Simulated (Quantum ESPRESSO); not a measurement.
# Quantum ESPRESSO run on a sheet of TiTe₂ (3 atoms in the cell): self-consistent single point

Method of the run: PBE, PseudoDojo standard norm-conserving (PBE) pseudopotentials (plane waves; Quantum ESPRESSO).

The input file:

```fortran
&control
  calculation = 'scf'
  prefix = 'TiTe2'
  outdir = './work'
  pseudo_dir = './'
  verbosity = 'high'
  tprnfor = .true.
  tstress = .true.
/
&system
  ibrav = 0
  nat = 3
  ntyp = 2
  ecutwfc = 85
  occupations = 'smearing'
  smearing = 'gauss'
  degauss = 0.0036749
/
&electrons
  conv_thr = 1.0d-9
  mixing_beta = 0.5
/
ATOMIC_SPECIES
Ti    47.8670  Ti.upf
Te   127.6000  Te.upf
ATOMIC_POSITIONS angstrom
Ti    0.0000000000    0.0000000000    8.5853150000
Te    0.0000000000    2.3030135920   10.1706277560
Te    1.9944682760    1.1515067960    7.0000022440
K_POINTS automatic
7 7 1  0 0 0
CELL_PARAMETERS angstrom
   3.9889365519     0.0000000000     0.0000000000
  -1.9944682760     3.4545203881     0.0000000000
   0.0000000000     0.0000000000    17.1706300000
```

Output (repeated stretches shortened):

```
     Message from routine setup:
     using ibrav=0 with symmetry is DISCOURAGED, use correct ibrav instead
     G-vector sticks info
     --------------------
     sticks:   dense  smooth     PW     G-vecs:    dense   smooth      PW
     Sum        1345    1345    367               169031   169031   24755

     bravais-lattice index     =            0
     lattice parameter (alat)  =       7.5380  a.u.
     unit-cell volume          =    1596.7162 (a.u.)^3
     number of atoms/cell      =            3
     number of atomic types    =            2
     number of electrons       =        44.00
     number of Kohn-Sham states=           26
     kinetic-energy cutoff     =      85.0000  Ry
     charge density cutoff     =     340.0000  Ry
     scf convergence threshold =      1.0E-09
     mixing beta               =       0.5000
     number of iterations used =            8  plain     mixing
     Exchange-correlation= PBE
                           (   1   4   3   4   0   0   0)

     crystal axes: (cart. coord. in units of alat)
               a(1) = (   1.000000   0.000000   0.000000 )
               a(2) = (  -0.500000   0.866025   0.000000 )
               a(3) = (   0.000000   0.000000   4.304563 )

     reciprocal axes: (cart. coord. in units 2 pi/alat)
               b(1) = (  1.000000  0.577350 -0.000000 )
               b(2) = (  0.000000  1.154701  0.000000 )
               b(3) = (  0.000000 -0.000000  0.232312 )

     ./Ti.upf
     Pseudo is Norm-conserving + core correction, Zval = 12.0
     Using radial grid of 1586 points,  6 beta functions with:

     ./Te.upf
     Pseudo is Norm-conserving + core correction, Zval = 16.0
     Using radial grid of 1294 points,  9 beta functions with:

     atomic species   valence    mass     pseudopotential
     Ti               12.00    47.86700     Ti( 1.00)
     Te               16.00   127.60000     Te( 1.00)

     12 Sym. Ops., with inversion, found

   Cartesian axes

     site n.     atom                  positions (alat units)
         1        Ti     tau(   1) = (   0.0000000   0.0000000   2.1522817  )
         2        Te     tau(   2) = (   0.0000000   0.5773503   2.5497091  )
         3        Te     tau(   3) = (   0.5000000   0.2886751   1.7548542  )

   Crystallographic axes

     site n.     atom                  positions (cryst. coord.)
         1        Ti     tau(   1) = (  0.0000000  0.0000000  0.5000000  )
         2        Te     tau(   2) = (  0.3333333  0.6666667  0.5923270  )
         3        Te     tau(   3) = (  0.6666667  0.3333333  0.4076730  )

     number of k points=     8  Gaussian smearing, width (Ry)=  0.0037
                       cart. coord. in units 2pi/alat
        k(    1) = (   0.0000000   0.0000000   0.0000000), wk =   0.0408163
        k(    2) = (   0.0000000   0.1649572   0.0000000), wk =   0.2448980
        k(    3) = (   0.0000000   0.3299144   0.0000000), wk =   0.2448980
   [... 5 lines left out ...]

     Dense  grid:   169031 G-vectors     FFT dimensions: (  45,  45, 192)

     Initial potential from superposition of free atoms

     starting charge      43.9980, renormalised to      44.0000

     negative rho (up, down):  3.548E-05 0.000E+00

     Self-consistent Calculation

     iteration #  1     ecut=    85.00 Ry     beta= 0.50
     Davidson diagonalization with overlap

---- Real-time Memory Report at c_bands before calling an iterative solver
           204 MiB given to the printing process from OS
           181 MiB allocation reported by mallinfo(arena+hblkhd)
------------------
     ethr =  1.00E-02,  avg # of iterations =  2.0

     Threshold (ethr) on eigenvalues was too large:
     Diagonalizing with lowered threshold

     Davidson diagonalization with overlap

---- Real-time Memory Report at c_bands before calling an iterative solver
           238 MiB given to the printing process from OS
           202 MiB allocation reported by mallinfo(arena+hblkhd)
------------------
     ethr =  1.26E-04,  avg # of iterations =  4.4

     negative rho (up, down):  1.488E-05 0.000E+00

     total energy              =    -537.97388142 Ry
     estimated scf accuracy    <       0.07689933 Ry

     iteration #  2     ecut=    85.00 Ry     beta= 0.50
     Davidson diagonalization with overlap

---- Real-time Memory Report at c_bands before calling an iterative solver
           259 MiB given to the printing process from OS
           244 MiB allocation reported by mallinfo(arena+hblkhd)
------------------
     ethr =  1.75E-04,  avg # of iterations =  4.9

     negative rho (up, down):  9.929E-06 0.000E+00

     total energy              =    -537.97220625 Ry
     estimated scf accuracy    <       0.07479036 Ry

     iteration #  3     ecut=    85.00 Ry     beta= 0.50
     Davidson diagonalization with overlap

---- Real-time Memory Report at c_bands before calling an iterative solver
           265 MiB given to the printing process from OS
           249 MiB allocation reported by mallinfo(arena+hblkhd)
------------------
     ethr =  1.70E-04,  avg # of iterations =  3.5

     negative rho (up, down):  5.546E-06 0.000E+00

     total energy              =    -537.98490061 Ry
     estimated scf accuracy    <       0.09093365 Ry

   [... 9 blocks of this kind left out ...]

     iteration # 13     ecut=    85.00 Ry     beta= 0.50
     Davidson diagonalization with overlap

---- Real-time Memory Report at c_bands before calling an iterative solver
           300 MiB given to the printing process from OS
           285 MiB allocation reported by mallinfo(arena+hblkhd)
------------------
     ethr =  4.16E-12,  avg # of iterations =  1.8

     total energy              =    -537.99314220 Ry
     estimated scf accuracy    <          2.3E-09 Ry

     iteration # 14     ecut=    85.00 Ry     beta= 0.50
     Davidson diagonalization with overlap

---- Real-time Memory Report at c_bands before calling an iterative solver
           300 MiB given to the printing process from OS
           285 MiB allocation reported by mallinfo(arena+hblkhd)
------------------
     ethr =  4.16E-12,  avg # of iterations =  4.0

     End of self-consistent calculation

          k = 0.0000 0.0000 0.0000 ( 21035 PWs)   bands (ev):

   -57.5943 -36.1408 -36.1408 -36.1346 -36.1346 -36.1010 -36.1010 -36.1005
   -36.1005 -36.0832 -36.0832 -33.8210 -33.8210 -33.8144 -11.5260 -10.4509
    -3.5614  -1.8445  -1.8445  -0.5409   0.3876   0.3876   0.7049   0.7049
     0.8872   3.3027

     occupation numbers
     1.0000   1.0000   1.0000   1.0000   1.0000   1.0000   1.0000   1.0000
     1.0000   1.0000   1.0000   1.0000   1.0000   1.0000   1.0000   1.0000
     1.0000   1.0000   1.0000   1.0000   0.0002   0.0002   0.0000   0.0000
     0.0000   0.0000

          k = 0.0000 0.1650 0.0000 ( 21073 PWs)   bands (ev):

   -57.5941 -36.1396 -36.1396 -36.1354 -36.1338 -36.1027 -36.1026 -36.0995
   -36.0993 -36.0828 -36.0826 -33.8269 -33.8220 -33.8120 -11.3475 -10.3728
    -3.3668  -2.3451  -1.7996  -0.8453  -0.2263  -0.2174   0.5284   1.1386
     1.2837   2.4914

     occupation numbers
     1.0000   1.0000   1.0000   1.0000   1.0000   1.0000   1.0000   1.0000
     1.0000   1.0000   1.0000   1.0000   1.0000   1.0000   1.0000   1.0000
     1.0000   1.0000   1.0000   1.0000   1.0000   1.0000   0.0000   0.0000
     0.0000   0.0000

   [... 6 blocks of this kind left out ...]

     the Fermi energy is     0.2610 ev

!    total energy              =    -537.99314220 Ry
     estimated scf accuracy    <          3.4E-10 Ry
     smearing contrib. (-TS)   =      -0.00023575 Ry
     internal energy E=F+TS    =    -537.99290645 Ry

     The total energy is F=E-TS. E is the sum of the following terms:
     one-electron contribution =   -1579.50275237 Ry
     hartree contribution      =     788.89091552 Ry
     xc contribution           =    -115.62821735 Ry
     ewald contribution        =     368.24714775 Ry

     convergence has been achieved in  14 iterations

     Forces acting on atoms (cartesian axes, Ry/au):

     atom    1 type  1   force =     0.00000000   -0.00000000    0.00000000
     atom    2 type  2   force =    -0.00000000   -0.00000000    0.01518394
     atom    3 type  2   force =     0.00000000    0.00000000   -0.01518394

     Total force =     0.021473     Total SCF correction =     0.000103

          total   stress  (Ry/bohr**3)                   (kbar)     P=       -4.94
  -0.00007869  -0.00000000   0.00000000          -11.58       -0.00        0.00
  -0.00000000  -0.00007869  -0.00000000           -0.00      -11.58       -0.00
   0.00000000   0.00000000   0.00005662            0.00        0.00        8.33

   JOB DONE.
```

The run converged in 14 iterations.

The starting cell was generated: these elements placed on a structure prototype, without a prior relaxation; it need not be a known phase or ordering of this composition. Its lattice was rescaled in the plane by a random factor within 2.5 % of one. Spin polarisation is off, so a magnetic state, if there is one, cannot be reached.

Cost on one core of a shared machine: roughly 1 min.
